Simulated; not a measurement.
Strongest site found for several adsorbates on hcp Ru (0001).

The numbers are results of PBE (plane waves to 420 eV, PAW), not measurements.

Counted are starts at which the adsorbate stayed together and on top. SiH3 did so only loosely: two of its Si–H bonds are stretched to 1.79 Å, against 1.50 Å for the third. Thin slabs; no dispersion, zero-point or thermal terms; negative values mean more stable than the reference. A metal atom with a positive value still binds to the surface, but less strongly than in its own bulk metal.

```
adsorbate, area an adsorbate          reference  bonded to  E_ads (eV)  shortest bond to the host (Å)
----------------------------  -----------------  ---------  ----------  -----------------------------
Pt, 26 Å²                     an atom of fcc Pt       3 Ru        0.37                           2.54
NH2, 26 Å²                     NH3(g) − ½ H2(g)       2 Ru       -0.33                            ___
Li, 26 Å²                     an atom of bcc Li       3 Ru         ___                           2.68
Ru, 26 Å²                     an atom of hcp Ru       3 Ru         ___                           2.39
Ag, 26 Å²                     an atom of fcc Ag       3 Ru        0.08                           2.77
SiH3, 26 Å²                   SiH4(g) − ½ H2(g)       3 Ru         ___                            ___
```

Q: Fill in the missing entries.

A: 
- NH2, 26 Å², shortest bond to the host (Å): 2.12
- Li, 26 Å², E_ads (eV): -0.87
- Ru, 26 Å², E_ads (eV): 1.44
- SiH3, 26 Å², E_ads (eV): -2.25
- SiH3, 26 Å², shortest bond to the host (Å): 2.35
